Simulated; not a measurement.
A structure of fcc Al (1 1 0) on alpha cristobalite (1 0 0), one O vacancy in the substrate about 2 Å from each interface (film strained to the substrate, started from cuts of the bulks and a machine-learned relaxation) off equilibrium:

```yaml
crystal:
  lattice:
    - [7.09880, 0.00000, 0.02571]
    - [0.00000, 5.08305, 0.03547]
    - [1.87466, -1.50143, 27.07934]
  atoms:
    - { symbol: Si, position: [0.73220, 0.87465, 0.14412] }
    - { symbol: Si, position: [0.24304, 0.25070, 0.03243] }
    - { symbol: Si, position: [0.45722, 0.33273, 0.12682] }
    - { symbol: Si, position: [0.95645, 0.73499, 0.05128] }
    - { symbol: O, position: [0.92964, 0.86085, 0.10844] }
    - { symbol: O, position: [0.38308, 0.18942, 0.07580] }
    - { symbol: O, position: [0.64438, 0.17027, 0.14094] }
    - { symbol: O, position: [0.12213, 0.95225, 0.02421] }
    - { symbol: O, position: [0.79447, 0.86947, 0.20138] }
    - { symbol: O, position: [0.07984, 0.46105, 0.05443] }
    - { symbol: O, position: [0.29114, 0.27178, 0.17025] }
    - { symbol: Si, position: [0.66186, 0.89263, 0.33704] }
    - { symbol: Si, position: [0.19457, 0.28879, 0.22593] }
    - { symbol: Si, position: [0.41611, 0.38865, 0.32087] }
    - { symbol: Si, position: [0.94026, 0.79426, 0.24175] }
    - { symbol: O, position: [0.83385, 0.80561, 0.29672] }
    - { symbol: O, position: [0.48837, 0.68580, 0.33277] }
    - { symbol: O, position: [0.34863, 0.37704, 0.26497] }
    - { symbol: O, position: [0.58951, 0.18214, 0.32341] }
    - { symbol: O, position: [0.11533, 0.00059, 0.24063] }
    - { symbol: O, position: [0.73144, 0.90468, 0.39239] }
    - { symbol: O, position: [0.01976, 0.49688, 0.23033] }
    - { symbol: O, position: [0.24262, 0.31404, 0.35962] }
    - { symbol: Si, position: [0.59281, 0.00544, 0.52111] }
    - { symbol: Si, position: [0.12504, 0.32046, 0.41440] }
    - { symbol: Si, position: [0.35302, 0.49824, 0.50805] }
    - { symbol: Si, position: [0.88100, 0.83007, 0.43381] }
    - { symbol: O, position: [0.79078, 0.93997, 0.48858] }
    - { symbol: O, position: [0.42430, 0.80589, 0.50353] }
    - { symbol: O, position: [0.27637, 0.40514, 0.45465] }
    - { symbol: O, position: [0.54589, 0.31318, 0.51061] }
    - { symbol: O, position: [0.06952, 0.01224, 0.42218] }
    - { symbol: Al, position: [0.19748, 0.82408, 0.64342] }
    - { symbol: Al, position: [0.51461, 0.45039, 0.64767] }
    - { symbol: Al, position: [0.87311, 0.13736, 0.64654] }
    - { symbol: Al, position: [0.19929, 0.33394, 0.59114] }
    - { symbol: Al, position: [0.55965, 0.93794, 0.60933] }
    - { symbol: Al, position: [0.87158, 0.61479, 0.60117] }
    - { symbol: Al, position: [0.82050, 0.16667, 0.75058] }
    - { symbol: Al, position: [0.14466, 0.83279, 0.74918] }
    - { symbol: Al, position: [0.48444, 0.49800, 0.75298] }
    - { symbol: Al, position: [0.82414, 0.65619, 0.70301] }
    - { symbol: Al, position: [0.16884, 0.33342, 0.69987] }
    - { symbol: Al, position: [0.49175, 0.99058, 0.70862] }
    - { symbol: Al, position: [0.45413, 0.50284, 0.85710] }
    - { symbol: Al, position: [0.78781, 0.18547, 0.85439] }
    - { symbol: Al, position: [0.11956, 0.85726, 0.85234] }
    - { symbol: Al, position: [0.46752, 0.00332, 0.80925] }
    - { symbol: Al, position: [0.79824, 0.67361, 0.80857] }
    - { symbol: Al, position: [0.13460, 0.34631, 0.80605] }
    - { symbol: Al, position: [0.09270, 0.89911, 0.95425] }
    - { symbol: Al, position: [0.42926, 0.47597, 0.96160] }
    - { symbol: Al, position: [0.75833, 0.20253, 0.95611] }
    - { symbol: Al, position: [0.10441, 0.38212, 0.91078] }
    - { symbol: Al, position: [0.44212, 0.99190, 0.91103] }
    - { symbol: Al, position: [0.77075, 0.69090, 0.91382] }
```

Computed with PBE (plane waves to 420 eV, PAW). Spin–orbit coupling is left out; the runs are not spin-polarised. Its k-point mesh 4×5×1, Fermi–Dirac width 0.05 eV.

Q: What forces act on the atoms (eV/Å, in the order given), and what is the pressure?

A: 
| atom | Fx | Fy | Fz |
|---|---|---|---|
| Si1 | -0.443 | -0.568 | 0.824 |
| Si2 | -0.152 | 0.254 | -0.019 |
| Si3 | 0.835 | 0.560 | 0.890 |
| Si4 | -0.487 | -0.310 | -0.760 |
| O5 | -0.158 | -0.211 | 0.104 |
| O6 | 0.329 | 0.263 | 0.244 |
| O7 | -0.199 | -0.235 | -0.398 |
| O8 | 0.711 | 0.700 | -0.704 |
| O9 | -0.549 | -0.236 | -0.603 |
| O10 | 0.077 | -0.111 | 0.298 |
| O11 | 0.143 | 0.381 | -0.530 |
| Si12 | -0.260 | -0.051 | -0.795 |
| Si13 | -0.113 | 0.038 | 0.748 |
| Si14 | 0.114 | 0.052 | -0.267 |
| Si15 | 0.133 | -0.057 | 0.220 |
| O16 | 0.058 | -0.011 | 0.161 |
| O17 | 0.049 | 0.049 | 0.217 |
| O18 | 0.009 | 0.014 | -0.137 |
| O19 | 0.104 | -0.020 | 0.248 |
| O20 | 0.051 | -0.010 | -0.173 |
| O21 | 0.290 | -0.336 | 0.718 |
| O22 | -0.011 | -0.010 | -0.165 |
| O23 | -0.771 | 0.173 | 0.583 |
| Si24 | -0.411 | 0.061 | 0.347 |
| Si25 | -0.028 | 1.318 | -0.122 |
| Si26 | 0.280 | -0.661 | 0.177 |
| Si27 | 0.715 | -0.859 | -1.140 |
| O28 | 0.464 | -0.645 | -0.318 |
| O29 | -0.391 | -0.238 | -0.322 |
| O30 | -0.185 | 0.228 | 0.268 |
| O31 | 0.128 | 0.195 | -0.244 |
| O32 | -0.343 | 0.173 | 0.143 |
| Al33 | -0.199 | 0.123 | 0.044 |
| Al34 | 0.210 | 0.034 | 0.082 |
| Al35 | 0.048 | 0.112 | -0.015 |
| Al36 | 0.025 | 0.180 | -0.096 |
| Al37 | 0.048 | 0.127 | -0.193 |
| Al38 | -0.074 | 0.101 | 0.316 |
| Al39 | 0.056 | 0.015 | 0.226 |
| Al40 | 0.006 | -0.053 | 0.189 |
| Al41 | -0.046 | 0.046 | 0.049 |
| Al42 | 0.089 | -0.050 | 0.035 |
| Al43 | -0.058 | -0.069 | 0.076 |
| Al44 | 0.079 | -0.023 | -0.263 |
| Al45 | -0.048 | -0.019 | 0.117 |
| Al46 | 0.090 | -0.012 | 0.037 |
| Al47 | -0.068 | -0.106 | 0.068 |
| Al48 | -0.002 | 0.022 | -0.236 |
| Al49 | 0.007 | -0.046 | -0.324 |
| Al50 | 0.027 | -0.015 | -0.152 |
| Al51 | -0.178 | -0.252 | 0.529 |
| Al52 | -0.258 | -0.007 | -0.081 |
| Al53 | 0.185 | -0.012 | -0.061 |
| Al54 | -0.117 | 0.076 | 0.019 |
| Al55 | 0.161 | -0.060 | 0.077 |
| Al56 | 0.029 | -0.002 | 0.064 |

Pressure: -1.17 GPa.
